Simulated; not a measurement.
Given:

End structure of the (100) surface of rock-salt HfC in its 1x1 cell (cut with top plane C + Hf, bottom plane C + Hf):

```xyz
8
Lattice="3.2889 0.0000 0.0000 0.0000 3.2889 0.0000 0.0000 0.0000 26.0000" Properties=species:S:1:pos:R:3 pbc="T T T"
C      0.0000     0.0000     9.5041
Hf     1.6445     1.6445     9.6000
C      1.6445     1.6445    11.8315
Hf     0.0000     0.0000    11.8581
C      0.0000     0.0000    14.1685
Hf     1.6445     1.6445    14.1419
C      1.6445     1.6445    16.4959
Hf     0.0000     0.0000    16.4000
```

Set-up: 8 atoms, C4Hf4, 7.0 Å thick at the start (thin: gaps and levels are the slab's own); mesh 8x8x1; 0.1 eV smearing; dipole correction on; all atoms relaxed; start symmetry kept, larger cells not searched; no spin, no spin-orbit, no U.

**Question.** What work function of the top face does PBE run with an electronic-structure code give?

**Answer.** 3.98 eV
